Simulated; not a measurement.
Abridged output:

```
Relaxation: its limit of steps is 50 (relax.max_steps)
Pseudopotential: Sc, paw, valence charge 11
Pseudopotential: Ge, paw, valence charge 14
Crystal: 4 atoms, lattice volume = 77.879 Å³
Basis set: ecut = 420 eV, 1515 PW (Γ), exchange–correlation on 60×80×50 points (8 copies of the dense FFT grid, shifted against one another)
Bands: 30, of which v1, the nominal top of the filled ones, is band 25 counted from 1 (24 counted from 0)
Symmetry: 8 space group operations
k-points: 657 of 4096
Functional: x = pbesol(κ = 0.804, μ = 0.12345679012345678), c = pbesol(β = 0.046)
SCF iter   1: F=—  HF=-12733.321765 eV  |F-HF|=—  |Δ(HF+E_count)|=         —  Δρ=3.92e-3  dr2=9.92e-3  ethr=1.77e-3  ⟨swp⟩=5.2  Hψ=78666  notcnv=0
SCF iter   2: F=—  HF=-12733.318705 eV  |F-HF|=—  |Δ(HF+E_count)|=   3.06e-3  Δρ=1.71e-3  dr2=2.08e-3  ethr=1.98e-5  ⟨swp⟩=2.9  Hψ=41815  notcnv=0
SCF 1 converged in 7 iterations: F = -12733.318435 eV  dr2 = 1.26e-8
relax step   1: F+E_penalty+E_count = -12733.31843466 eV  Δ(F+E_penalty+E_count) = +0.000e0 eV  max|allowed force component| = 1.113e-2 eV/Å  Δτ_max = 0.0000 Å  P = -3.992 GPa  Ω = 77.879 Å³  fix = [a, b, gamma]  reactions: a -4.178, b -7.412 GPa; gamma -1.286 GPa/rad  (7 SCF iters, dr2 threshold 1.00e-7 eV, accepted)
[... steps on the carried basis left out ...]
relax step   3: F+E_penalty+E_count = -12733.31867900 eV  Δ(F+E_penalty+E_count) = -1.815e-4 eV  max|allowed force component| = 1.218e-3 eV/Å  Δτ_max = 0.0019 Å  P = -3.800 GPa  Ω = 77.713 Å³  energy of the carried Pulay correction = +2.228e-5 eV  fix = [a, b, gamma]  reactions: a -4.029, b -7.365 GPa; gamma -1.326 GPa/rad  (5 SCF iters, dr2 threshold 3.04e-7 eV, accepted)
Crystal: 4 atoms, lattice volume = 77.713 Å³
SCF iter   1: F=—  HF=-12733.318656 eV  |F-HF|=—  |Δ(HF+E_count)|=         —  Δρ=7.87e-6  dr2=4.55e-8  ethr=1.01e-8  ⟨swp⟩=2.8  Hψ=125348  notcnv=0
SCF iter   2: F=—  HF=-12733.318657 eV  |F-HF|=—  |Δ(HF+E_count)|=   9.65e-7  Δρ=5.17e-6  dr2=2.39e-8  ethr=9.11e-11  ⟨swp⟩=2.0  Hψ=30802  notcnv=0
SCF 4 converged in 6 iterations: F = -12733.318657 eV  dr2 = 1.21e-12
SCF converged after 6 iterations
Free energy (F): -12733.318657 eV
Internal energy: -12733.252354 eV  (E = F + TS)
E sigma→0 (E₀):  -12733.285505 eV
Entropy (-TS):   -0.066303 eV (-16.576 meV/atom)
Fermi energy:    11.331956 eV
--- Forces (eV/Å), atoms counted from 1 ---
  atom   1  Sc     0.00000000    -0.00018271     0.00000000
  atom   2  Sc    -0.00000000     0.00018271    -0.00000000
  atom   3  Ge     0.00000000     0.00127158    -0.00000000
  atom   4  Ge    -0.00000000    -0.00127158     0.00000000
--- Stress (GPa, compression-positive) ---
       -4.578725       0.000000      -0.000000
        0.000000      -6.815824      -0.000000
       -0.000000      -0.000000      -0.004184
  P = ⅓ Tr σ = -3.7996 GPa (-37.996 kbar)
--- Relaxed structure (3 steps of the walk, 3 accepted, 1 SCFs on fresh bases) ---
  cell:  # Å, volume = 77.7127 Å³
    - [4.101590286, -1.794694917068204e-114, 0.0]
    - [2.050795143, 5.1601140001, 0.0]
    - [0.0, 0.0, 3.671810313484241]
  atoms:
    - { symbol: Sc, position: [0.8636594326795086, 0.27268113464098265, 0.25] }
    - { symbol: Sc, position: [0.13634056732049127, 0.7273188653590174, 0.75] }
    - { symbol: Ge, position: [0.5897439911460152, 0.8205120177079693, 0.25] }
    - { symbol: Ge, position: [0.41025600885398467, 0.17948798229203053, 0.75] }
```

Task: What was computed, and what are the main results?

Result: ScGe, 4 atoms in the cell, with the program, PBEsol, PAW, cutoff 420 eV, no spin-orbit coupling. The last SCF converged to F = -12733.318657 eV, or -3183.3297 eV per atom, at a pressure of -3.80 GPa. The total energy compares only with runs of the same code, potentials and settings.

The cells carry an imposed strain or load. Stability against distortions was not tested. All final runs are without spin polarisation. The cell was made from ScGe (space group Cmcm, No. 63; a cell from a computed database, its experimental status unchecked) by this change: biaxial strain +3.19 %, plane normal [001], relaxed out of plane.

Keys are those of the program.
